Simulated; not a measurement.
Consider ZnSnO3 (space group R-3, No. 148; a cell from a computed database, its experimental status unchecked).

```
CELL_PARAMETERS angstrom
      2.65381     1.53218     4.67501
     -2.65381     1.53218     4.67501
      0.00000    -3.06436     4.67501
ATOMIC_POSITIONS crystal
  Zn 0.36499 0.36499 0.36499
  Zn 0.63501 0.63501 0.63501
  Sn 0.14915 0.14915 0.14915
  Sn 0.85085 0.85085 0.85085
  O  0.04960 0.44640 0.75759
  O  0.95040 0.55360 0.24241
  O  0.75759 0.04960 0.44640
  O  0.24241 0.95040 0.55360
  O  0.44640 0.75759 0.04960
  O  0.55360 0.24241 0.95040
```

Cartesian axes are those of the cell as printed.

Structures relaxed with plane-wave PAW DFT at the PBEsol level (unnamed code 420 eV), no spin-orbit coupling.

Base:

Simulated powder pattern, Cu Kα, λ = 1.54184 Å (kinematic, ideal powder, no thermal factors, no anomalous dispersion; the 10 strongest lines at most, above 2 %, up to 2θ = 90°):

| 2θ (°) | I/Imax (%) | hkl |
|---|---|---|
| 18.98 | 14 | (003) |
| 23.14 | 23 | (012) |
| 32.11 | 100 | (104) |
| 33.78 | 93 | (110) |
| 39.03 | 20 | (2 -1 3) |
| 47.29 | 40 | (024) |
| 52.14 | 38 | (2 -1 6) |
| 59.37 | 37 | (3 -1 4) |
| 60.42 | 31 | (300) |
| 80.10 | 13 | (134) |

After one change:

Simulated powder pattern, Cu Kα, λ = 1.54184 Å (kinematic, ideal powder, no thermal factors, no anomalous dispersion; the 10 strongest lines at most, above 2 %, up to 2θ = 90°):

```tsv
2θ (°)	I/Imax (%)
18.99	15
23.22	17
31.98	72
32.37	35
33.78	100
46.92	15
47.48	28
52.54	14
59.05	14
60.42	33
```

Problem. Which change produced these results?
A) biaxial strain +1.59 %, plane normal [001], relaxed out of plane
B) biaxial strain −3.17 %, plane normal [001], relaxed out of plane
C) isotropic strain −1.65 %
D) tensor shear ε_yz = +0.81 %

Solution. D, tensor shear ε_yz = +0.81 %. Its volume per atom is 11.40 Å³ against 11.41 Å³, and its space group is P-1 (No. 2).

Whether these cells are dynamically stable was not tested.
